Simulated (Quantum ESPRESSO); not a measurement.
## Quantum ESPRESSO run on a (111) slab of BaF2 (cut from a parent of space group no. 225; 6 atoms in the cell): self-consistent single point

Method of the run: PBE, PseudoDojo standard norm-conserving (PBE) pseudopotentials (plane waves; Quantum ESPRESSO).

This input was run:

```fortran
&CONTROL
    calculation = 'scf',
    prefix = 'run',
    outdir = './out',
    pseudo_dir = './',
    verbosity = 'high',
    tprnfor = .true.,
    tstress = .true.,
/
&SYSTEM
    ibrav = 0,
    nat = 6,
    ntyp = 2,
    ecutwfc = 85,
    occupations = 'smearing',
    smearing = 'fd',
    degauss = 0.000734986,
/
&ELECTRONS
    conv_thr = 1e-8,
    mixing_beta = 0.2,
    mixing_mode = 'local-TF',
/
ATOMIC_SPECIES
Ba   137.3270  Ba.upf
F     18.9984  F.upf
CELL_PARAMETERS {angstrom}
   4.37090994     0.00000000     0.00000000
   2.18545497     3.78531905     0.00000000
   0.00000000     0.00000000    19.35318500
ATOMIC_POSITIONS {alat}
Ba    0.00000000    0.00000000    1.80561719
Ba    0.50000000    0.28867514    2.62210730
F     1.00000000    0.57735027    1.60149909
F     0.50000000    0.28867514    2.00973972
F     0.00000000    0.00000000    2.41798477
F     1.00000000    0.57735027    2.82622540
K_POINTS {automatic}
3 3 1  0 0 0
```

Output, abridged:

```
     Message from routine setup:
     using ibrav=0 with symmetry is DISCOURAGED, use correct ibrav instead
     G-vector sticks info
     --------------------
     sticks:   dense  smooth     PW     G-vecs:    dense   smooth      PW
     Sum        1597    1597    439               228671   228671   33467

     bravais-lattice index     =            0
     lattice parameter (alat)  =       8.2598  a.u.
     unit-cell volume          =    2160.8439 (a.u.)^3
     number of atoms/cell      =            6
     number of atomic types    =            2
     number of electrons       =        48.00
     number of Kohn-Sham states=           29
     kinetic-energy cutoff     =      85.0000  Ry
     charge density cutoff     =     340.0000  Ry
     scf convergence threshold =      1.0E-08
     mixing beta               =       0.2000
     number of iterations used =            8  local-TF  mixing
     Exchange-correlation= PBE
                           (   1   4   3   4   0   0   0)

     crystal axes: (cart. coord. in units of alat)
               a(1) = (   1.000000   0.000000   0.000000 )
               a(2) = (   0.500000   0.866025   0.000000 )
               a(3) = (   0.000000   0.000000   4.427724 )

     reciprocal axes: (cart. coord. in units 2 pi/alat)
               b(1) = (  1.000000 -0.577350  0.000000 )
               b(2) = (  0.000000  1.154701  0.000000 )
               b(3) = (  0.000000  0.000000  0.225850 )

     ./Ba.upf
     Pseudo is Norm-conserving + core correction, Zval = 10.0
     Using radial grid of 1950 points,  8 beta functions with:

     ./F.upf
     Pseudo is Norm-conserving + core correction, Zval =  7.0
     Using radial grid of  832 points,  5 beta functions with:

     atomic species   valence    mass     pseudopotential
     Ba               10.00   137.32700     Ba( 1.00)
     F                 7.00    18.99840     F ( 1.00)

   [... lines left out ...]
         6        F      tau(   6) = (   1.0000000   0.5773503   2.8262254  )

   Crystallographic axes

     site n.     atom                  positions (cryst. coord.)
         1        Ba     tau(   1) = (  0.0000000  0.0000000  0.4077980  )
         2        Ba     tau(   2) = (  0.3333333  0.3333333  0.5922020  )
         3        F      tau(   3) = (  0.6666667  0.6666667  0.3616980  )
         4        F      tau(   4) = (  0.3333333  0.3333333  0.4538990  )
         5        F      tau(   5) = (  0.0000000  0.0000000  0.5461010  )
         6        F      tau(   6) = (  0.6666667  0.6666667  0.6383020  )

     number of k points=     3  Fermi-Dirac smearing, width (Ry)=  0.0007
                       cart. coord. in units 2pi/alat
        k(    1) = (   0.0000000   0.0000000   0.0000000), wk =   0.2222222
        k(    2) = (   0.0000000   0.3849002   0.0000000), wk =   1.3333333
        k(    3) = (   0.3333333  -0.5773503   0.0000000), wk =   0.4444444

     Dense  grid:   228671 G-vectors     FFT dimensions: (  54,  54, 216)

     Initial potential from superposition of free atoms

     starting charge      47.9669, renormalised to      48.0000

     negative rho (up, down):  5.627E-05 0.000E+00
     Self-consistent Calculation

     iteration #  1     ecut=    85.00 Ry     beta= 0.20
     Davidson diagonalization with overlap

---- Real-time Memory Report at c_bands before calling an iterative solver
           235 MiB given to the printing process from OS
           209 MiB allocation reported by mallinfo(arena+hblkhd)
------------------
     ethr =  1.00E-02,  avg # of iterations =  7.3

     total energy              =    -310.39846369 Ry
     estimated scf accuracy    <       0.99223148 Ry

     iteration #  2     ecut=    85.00 Ry     beta= 0.20
     Davidson diagonalization with overlap

---- Real-time Memory Report at c_bands before calling an iterative solver
           377 MiB given to the printing process from OS
           303 MiB allocation reported by mallinfo(arena+hblkhd)
------------------
     ethr =  2.07E-03,  avg # of iterations =  1.0

     total energy              =    -310.14396184 Ry
     estimated scf accuracy    <       0.63065703 Ry

     iteration #  3     ecut=    85.00 Ry     beta= 0.20
   [... lines left out ...]
     estimated scf accuracy    <       0.08718766 Ry

   [... 17 blocks of this kind left out ...]

     iteration # 21     ecut=    85.00 Ry     beta= 0.20
     Davidson diagonalization with overlap

---- Real-time Memory Report at c_bands before calling an iterative solver
           455 MiB given to the printing process from OS
           359 MiB allocation reported by mallinfo(arena+hblkhd)
------------------
     ethr =  4.19E-11,  avg # of iterations =  3.0

     negative rho (up, down):  8.942E-06 0.000E+00

     total energy              =    -310.23318098 Ry
     estimated scf accuracy    <       0.00000001 Ry

     iteration # 22     ecut=    85.00 Ry     beta= 0.20
     Davidson diagonalization with overlap

---- Real-time Memory Report at c_bands before calling an iterative solver
           455 MiB given to the printing process from OS
           359 MiB allocation reported by mallinfo(arena+hblkhd)
------------------
     ethr =  2.78E-11,  avg # of iterations =  3.3

     negative rho (up, down):  1.005E-08 0.000E+00
     End of self-consistent calculation

          k = 0.0000 0.0000 0.0000 ( 28475 PWs)   bands (ev):

   -26.8161 -26.7058 -22.7822 -22.7203 -22.0164 -22.0120 -11.8694 -11.7920
   -11.7661 -11.7661 -11.6833 -11.6833  -4.9770  -4.9770  -4.8308  -4.7234
    -4.7234  -4.2238  -3.6880  -3.6409  -3.5440  -3.5440  -3.5342  -3.5342
     2.8020   3.2360   4.1370   4.9214   5.2945

     occupation numbers
     1.0000   1.0000   1.0000   1.0000   1.0000   1.0000   1.0000   1.0000
     1.0000   1.0000   1.0000   1.0000   1.0000   1.0000   1.0000   1.0000
     1.0000   1.0000   1.0000   1.0000   1.0000   1.0000   1.0000   1.0000
     0.0000   0.0000   0.0000   0.0000   0.0000

          k = 0.0000 0.3849 0.0000 ( 28621 PWs)   bands (ev):

   -26.6923 -26.6254 -22.8577 -22.8324 -22.1086 -22.1008 -12.0041 -11.9286
   -11.9052 -11.8152 -11.7445 -11.6092  -4.7982  -4.6811  -4.6347  -4.3956
    -4.2792  -4.2776  -3.7846  -3.6606  -3.6078  -3.5346  -3.5012  -3.4674
     3.9201   4.0031   4.2248   5.0051   5.4248

     occupation numbers
     1.0000   1.0000   1.0000   1.0000   1.0000   1.0000   1.0000   1.0000
     1.0000   1.0000   1.0000   1.0000   1.0000   1.0000   1.0000   1.0000
     1.0000   1.0000   1.0000   1.0000   1.0000   1.0000   1.0000   1.0000
     0.0000   0.0000   0.0000   0.0000   0.0000

          k = 0.3333-0.5774 0.0000 ( 28602 PWs)   bands (ev):

   -26.6053 -26.6053 -22.8897 -22.8897 -22.1561 -22.1557 -11.9807 -11.9807
   -11.9154 -11.7955 -11.7955 -11.7566  -4.6579  -4.6579  -4.5008  -4.3035
    -4.3035  -3.9606  -3.6391  -3.6391  -3.5709  -3.5478  -3.5478  -3.5446
     4.0372   4.6070   4.6070   5.0819   5.0819

     occupation numbers
     1.0000   1.0000   1.0000   1.0000   1.0000   1.0000   1.0000   1.0000
     1.0000   1.0000   1.0000   1.0000   1.0000   1.0000   1.0000   1.0000
     1.0000   1.0000   1.0000   1.0000   1.0000   1.0000   1.0000   1.0000
     0.0000   0.0000   0.0000   0.0000   0.0000

     the Fermi energy is    -2.5854 ev

!    total energy              =    -310.23318097 Ry
     estimated scf accuracy    <          1.8E-09 Ry
     smearing contrib. (-TS)   =       0.00000000 Ry
     internal energy E=F+TS    =    -310.23318097 Ry

     The total energy is F=E-TS. E is the sum of the following terms:
     one-electron contribution =   -1373.46365703 Ry
     hartree contribution      =     702.84168637 Ry
     xc contribution           =     -70.94778507 Ry
     ewald contribution        =     431.33657476 Ry

     convergence has been achieved in  22 iterations

     negative rho (up, down):  1.005E-08 0.000E+00

     Forces acting on atoms (cartesian axes, Ry/au):

     atom    1 type  1   force =     0.00000000    0.00000000   -0.01001532
     atom    2 type  1   force =    -0.00000000   -0.00000000    0.01001532
     atom    3 type  2   force =     0.00000000    0.00000000    0.00538157
     atom    4 type  2   force =     0.00000000    0.00000000    0.00691918
     atom    5 type  2   force =     0.00000000   -0.00000000   -0.00691918
     atom    6 type  2   force =     0.00000000    0.00000000   -0.00538157

     Total force =     0.018822     Total SCF correction =     0.000066

     negative rho (up, down):  1.005E-08 0.000E+00
          total   stress  (Ry/bohr**3)                   (kbar)     P=       -3.88
  -0.00003710  -0.00000000   0.00000000           -5.46       -0.00        0.00
  -0.00000000  -0.00003710   0.00000000           -0.00       -5.46        0.00
   0.00000000   0.00000000  -0.00000487            0.00        0.00       -0.72

   JOB DONE.
```

The run converged in 22 iterations.

The starting cell has typed, rounded lattice constants, without a prior relaxation at this level. The slab is cut from that crystal, and its faces are unrelaxed. Its lattice was rescaled by up to half a per cent. Spin polarisation is off, which suits this closed-shell ionic slab, whose bands are all full or empty; a gap of a slab can lie between surface states.

Cost on one core of a shared machine: roughly 3 min.
